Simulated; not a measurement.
Mo vacancy + N interstitial in bcc Mo. Level of theory: PBE, PAW (plane waves to 420 eV).

The input as run:

Input:
```yaml
crystal:
  lattice:
    - [9.48245337, 0.0, 0.0]
    - [0.0, 9.48245337, 0.0]
    - [0.0, 0.0, 9.48245337]
  atoms:
    - { symbol: Mo, position: [0.1594206043, 0.1582333978, 0.1582333978] }
    - { symbol: Mo, position: [-0.003541874, 0.0, 0.3340097551] }
    - { symbol: Mo, position: [0.1663488092, 0.1666130913, 0.5] }
    - { symbol: Mo, position: [-0.003541874, 0.0, 0.6659902449] }
    - { symbol: Mo, position: [0.1594206043, 0.1582333978, 0.8417666022] }
    - { symbol: Mo, position: [-0.003541874, 0.3340097551, 0.0] }
    - { symbol: Mo, position: [0.1663488092, 0.5, 0.1666130913] }
    - { symbol: Mo, position: [0.0002708474, 0.3329846055, 0.3329846055] }
    - { symbol: Mo, position: [0.1638372351, 0.5, 0.5] }
    - { symbol: Mo, position: [0.0002708474, 0.3329846055, 0.6670153945] }
    - { symbol: Mo, position: [0.1663488092, 0.5, 0.8333869087] }
    - { symbol: Mo, position: [-0.003541874, 0.6659902449, 0.0] }
    - { symbol: Mo, position: [0.1594206043, 0.8417666022, 0.1582333978] }
    - { symbol: Mo, position: [0.0002708474, 0.6670153945, 0.3329846055] }
    - { symbol: Mo, position: [0.1663488092, 0.8333869087, 0.5] }
    - { symbol: Mo, position: [0.0002708474, 0.6670153945, 0.6670153945] }
    - { symbol: Mo, position: [0.1594206043, 0.8417666022, 0.8417666022] }
    - { symbol: Mo, position: [0.3596804765, 0.0, 0.0] }
    - { symbol: Mo, position: [0.5006105571, 0.1686076155, 0.1686076155] }
    - { symbol: Mo, position: [0.3330335475, 0.0, 0.3330560818] }
    - { symbol: Mo, position: [0.4990807277, 0.1661493215, 0.5] }
    - { symbol: Mo, position: [0.3330335475, 0.0, 0.6669439182] }
    - { symbol: Mo, position: [0.5006105571, 0.1686076155, 0.8313923845] }
    - { symbol: Mo, position: [0.3330335475, 0.3330560818, 0.0] }
    - { symbol: Mo, position: [0.4990807277, 0.5, 0.1661493215] }
    - { symbol: Mo, position: [0.3324521273, 0.3328614883, 0.3328614883] }
    - { symbol: Mo, position: [0.4981960685, 0.5, 0.5] }
    - { symbol: Mo, position: [0.3324521273, 0.3328614883, 0.6671385117] }
    - { symbol: Mo, position: [0.4990807277, 0.5, 0.8338506785] }
    - { symbol: Mo, position: [0.3330335475, 0.6669439182, 0.0] }
    - { symbol: Mo, position: [0.5006105571, 0.8313923845, 0.1686076155] }
    - { symbol: Mo, position: [0.3324521273, 0.6671385117, 0.3328614883] }
    - { symbol: Mo, position: [0.4990807277, 0.8338506785, 0.5] }
    - { symbol: Mo, position: [0.3324521273, 0.6671385117, 0.6671385117] }
    - { symbol: Mo, position: [0.5006105571, 0.8313923845, 0.8313923845] }
    - { symbol: Mo, position: [0.6770876435, 0.0, 0.0] }
    - { symbol: Mo, position: [0.8333044749, 0.1668939951, 0.1668939951] }
    - { symbol: Mo, position: [0.6665091267, 0.0, 0.3333102058] }
    - { symbol: Mo, position: [0.8329210523, 0.1671687999, 0.5] }
    - { symbol: Mo, position: [0.6665091267, 0.0, 0.6666897942] }
    - { symbol: Mo, position: [0.8333044749, 0.1668939951, 0.8331060049] }
    - { symbol: Mo, position: [0.6665091267, 0.3333102058, 0.0] }
    - { symbol: Mo, position: [0.8329210523, 0.5, 0.1671687999] }
    - { symbol: Mo, position: [0.6669899495, 0.3336243872, 0.3336243872] }
    - { symbol: Mo, position: [0.8319698375, 0.5, 0.5] }
    - { symbol: Mo, position: [0.6669899495, 0.3336243872, 0.6663756128] }
    - { symbol: Mo, position: [0.8329210523, 0.5, 0.8328312001] }
    - { symbol: Mo, position: [0.6665091267, 0.6666897942, 0.0] }
    - { symbol: Mo, position: [0.8333044749, 0.8331060049, 0.1668939951] }
    - { symbol: Mo, position: [0.6669899495, 0.6663756128, 0.3336243872] }
    - { symbol: Mo, position: [0.8329210523, 0.8328312001, 0.5] }
    - { symbol: Mo, position: [0.6669899495, 0.6663756128, 0.6663756128] }
    - { symbol: Mo, position: [0.8333044749, 0.8331060049, 0.8331060049] }
    - { symbol: N, position: [0.1446289394, 0.0, 0.0] }
  host:
    repeats: [3, 3, 3]
    atoms:
      - { symbol: Mo, position: [0.0, 0.0, 0.0] }
      - { symbol: Mo, position: [0.5, 0.5, 0.5] }
basis:
  ecutwfc: 420
  ecutrho_ratio: 4
  xc_grid: 2
kpoints:
  mp_grid: { grid: [4, 4, 4], shift: [0.5, 0.5, 0.5] }
hamiltonian:
  xc: pbe
  dispersion: none
  pseudopotentials: { kind: paw }
scf:
  n_extra_bands: 84
  occupations: { method: fermi_dirac, width: 0.05 }
checkpoint:
  read: qp0m0.run
  write: qp0m0.mesh.run
  write_every: 1000
  write_wavefunctions: false
output:
  forces: true
  eigenvalues: true
  eigenstates:
    kpoints:
      - [0.0, 0.0, 0.0]
    e_range: [-1.0, 1.0]
    localisation: true
```

Program output, shortened and rounded:

```
WARN dft: RAYON_NUM_THREADS=8 ignored (pool sized by the plan → 8); use --threads N
Pseudopotentials: kind: paw
Pseudopotential: Mo, paw, valence charge 14
Pseudopotential: N, paw, valence charge 5
Functional definition: PBE
Crystal: 54 atoms, lattice volume = 852.633 Å³
Basis set: ecut = 420 eV, 16831 PW (Γ), exchange–correlation on 128×128×128 points (8 copies of the dense FFT grid, shifted against one another)
Bands: 458, of which v1, the nominal top of the filled ones, is band 374 counted from 1 (373 counted from 0)
Symmetry: 8 space group operations
Space group: P4mm (ITA 99), of the structure as read, at distance tolerance 9.5e-5 Å
k-points: 6 of 64 (time reversal used)
Initial density: read from a saved state, or passed on in memory by an earlier SCF of this step, an earlier step, the calling program or the single point that …
Stability of the state it starts from, as read at its close in the unpolarized treatment …
Initial wavefunctions: pseudopotential atomic-orbital guess
Eigensolver: davidson
Functional: x = pbe(κ = 0.804, μ = 0.219515), c = pbe(β = 0.066725)
iter 1 solved again at ethr=2.06e-8 eV; its pass at ethr=3.10e-3 eV (dr2=1.54e-4 eV) is discarded
SCF iter   1: F=—  HF=-263051.520861 eV  |F-HF|=—  |Δ(HF+E_count)|=         —  Δρ=5.80e-7  dr2=5.99e-9  ethr=2.06e-8  ⟨swp⟩=4.5  Hψ=17966  notcnv=0
all-band conjugate gradients solve this SCF's bands
preconditioner: auto → Kerker (q_TF=auto, 2.669 Å⁻¹)
SCF iter   2: F=—  HF=-263051.523580 eV  |F-HF|=—  |Δ(HF+E_count)|=   2.72e-3  Δρ=2.98e-7  dr2=1.21e-9  ethr=1.00e-12  ⟨swp⟩=3.3  Hψ=11790  notcnv=0
SCF iter   3: F=-263051.523580 eV  HF=-263051.523580 eV  |F-HF|=2.33e-10  |Δ(HF+E_count)|=  5.82e-11  Δρ=1.83e-7  dr2=6.33e-10  ethr=1.00e-12  ⟨swp⟩=1.0  Hψ=5520  notcnv=0
SCF 1 converged in 3 iterations: F = -263051.523580 eV  dr2 = 6.33e-10
NSCF: frozen V_eff on 1 k-points
SCF converged after 3 iterations
Free energy (F): -263051.523580 eV
Harris-Foulkes:  -263051.523580 eV  (|F-HF|=2.33e-10)
Internal energy: -263051.198267 eV  (E = F + TS)
E sigma→0 (E₀):  -263051.360924 eV
Entropy (-TS):   -0.325314 eV (-6.024 meV/atom)
Fermi energy:    20.449760 eV
--- Per-component energies (eV) ---
  E_band       = -3284.842528
  E_kinetic    = 23474.662327
  E_local      = -43222.987877  (includes V_loc(G=0)·N_el)
  E_nonlocal   = 7602.060174
  E_hartree    = 14355.058400
  E_xc         = -9780.119534
  E_vxc        = -12207.358069  (∫ρ·V_xc dr)
  E_paw        = -169789.148550  (= ΣΔE_a)
  E_vpaw       = -7641.336707  (= ΣTr[D̂ρ^β])
  E_aug_tail   = 0.002343  (compensation charges beyond the density's cutoff)
  E_ewald      = -85690.725549
  E_smearing   = -0.325314  (= −TS)
  E_closure    = 0.000000  (closes the sum)
  Σ components = -263051.523580   (vs F -263051.523580, Δ=0.00e0)
  [band-id]    e_kinetic+e_local+e_nonlocal+2·e_hartree+e_vxc+e_vpaw+e_augmentation_tail = -3284.841009   (vs E_band -3284.842528, Δ=1.52e-3)
--- Forces (eV/Å), atoms counted from 1 ---
  atom   1  Mo     0.00066317     0.00015970     0.00015970
  atom   2  Mo    -0.00013680     0.00000000    -0.00168036
  atom   3  Mo     0.00088697     0.00152124     0.00000000
  atom   4  Mo    -0.00013680     0.00000000     0.00168036
  atom   5  Mo     0.00066317     0.00015970    -0.00015970
  atom   6  Mo    -0.00013680    -0.00168036     0.00000000
  atom   7  Mo     0.00088697    -0.00000000     0.00152124
  atom   8  Mo    -0.00065412    -0.00280772    -0.00280772
  atom   9  Mo    -0.00189594     0.00000000     0.00000000
  atom  10  Mo    -0.00065412    -0.00280772     0.00280772
  atom  11  Mo     0.00088697    -0.00000000    -0.00152124
  atom  12  Mo    -0.00013680     0.00168036     0.00000000
  atom  13  Mo     0.00066317    -0.00015970     0.00015970
  atom  14  Mo    -0.00065412     0.00280772    -0.00280772
  atom  15  Mo     0.00088697    -0.00152124     0.00000000
  atom  16  Mo    -0.00065412     0.00280772     0.00280772
  atom  17  Mo     0.00066317    -0.00015970    -0.00015970
  atom  18  Mo    -0.00059589    -0.00000000     0.00000000
  atom  19  Mo    -0.00163429     0.00015553     0.00015553
  atom  20  Mo    -0.00274054     0.00000000    -0.00037135
  atom  21  Mo     0.00120941     0.00023846    -0.00000000
  atom  22  Mo    -0.00274054     0.00000000     0.00037135
  atom  23  Mo    -0.00163429     0.00015553    -0.00015553
  atom  24  Mo    -0.00274054    -0.00037135     0.00000000
  atom  25  Mo     0.00120941    -0.00000000     0.00023846
  atom  26  Mo     0.00178131    -0.00060648    -0.00060648
  atom  27  Mo    -0.00444855     0.00000000     0.00000000
  atom  28  Mo     0.00178131    -0.00060648     0.00060648
  atom  29  Mo     0.00120941    -0.00000000    -0.00023846
  atom  30  Mo    -0.00274054     0.00037135     0.00000000
  atom  31  Mo    -0.00163429    -0.00015553     0.00015553
  atom  32  Mo     0.00178131     0.00060648    -0.00060648
  atom  33  Mo     0.00120941    -0.00023846     0.00000000
  atom  34  Mo     0.00178131     0.00060648     0.00060648
  atom  35  Mo    -0.00163429    -0.00015553    -0.00015553
  atom  36  Mo     0.01317861    -0.00000000     0.00000000
  atom  37  Mo    -0.00193857     0.00276305     0.00276305
  atom  38  Mo    -0.00143711     0.00000000    -0.00101448
  atom  39  Mo     0.00100421     0.00002880     0.00000000
  atom  40  Mo    -0.00143711     0.00000000     0.00101448
  atom  41  Mo    -0.00193857     0.00276305    -0.00276305
  atom  42  Mo    -0.00143711    -0.00101448     0.00000000
  atom  43  Mo     0.00100421     0.00000000     0.00002880
  atom  44  Mo     0.00125212     0.00042540     0.00042540
  atom  45  Mo     0.00033197     0.00000000     0.00000000
  atom  46  Mo     0.00125212     0.00042540    -0.00042540
  atom  47  Mo     0.00100421     0.00000000    -0.00002880
  atom  48  Mo    -0.00143711     0.00101448     0.00000000
  atom  49  Mo    -0.00193857    -0.00276305     0.00276305
  atom  50  Mo     0.00125212    -0.00042540     0.00042540
  atom  51  Mo     0.00100421    -0.00002880    -0.00000000
  atom  52  Mo     0.00125212    -0.00042540    -0.00042540
  atom  53  Mo    -0.00193857    -0.00276305    -0.00276305
  atom  54  N      0.00041037    -0.00000000     0.00000000
  max |Σ_I F_I| component: 3.57e-6 eV/Å
--- Band table (eV; the first three rows and the last of 6) ---
  k-point 0: bands = [bands 363 to 384 of 458] ["19.6847", "19.6923", "19.7503", "19.7666", "19.8756", "19.9562", "20.0376", "20.1826", "20.2426", "20.2790", "20.3362", "20.3582", "20.3935", "20.4148", "20.4298", "20.4735", "20.4982", "20.5060", "20.6199", "20.6980", "20.7422", "20.7922"]
  k-point 1: bands = [bands 363 to 384 of 458] ["19.7340", "19.7829", "19.8399", "19.8492", "19.9087", "19.9416", "20.0461", "20.2044", "20.2770", "20.3345", "20.3461", "20.3893", "20.4157", "20.4879", "20.5733", "20.6663", "20.6960", "20.7547", "20.7649", "20.7991", "20.8162", "20.8617"]
  k-point 2: bands = [bands 363 to 384 of 458] ["19.6887", "19.8032", "19.8935", "19.9924", "20.1075", "20.1474", "20.1985", "20.3011", "20.3101", "20.3643", "20.4211", "20.4329", "20.5158", "20.5452", "20.6632", "20.7296", "20.8718", "20.9343", "20.9819", "21.0125", "21.0642", "21.1403"]
  k-point 5: bands = [bands 363 to 384 of 458] ["20.1364", "20.2068", "20.2498", "20.2920", "20.3021", "20.3731", "20.4689", "20.4875", "20.5780", "20.6113", "20.6751", "20.6997", "20.7202", "20.7882", "20.8318", "20.8833", "20.9001", "20.9158", "20.9252", "20.9543", "20.9622", "21.0123"]
```
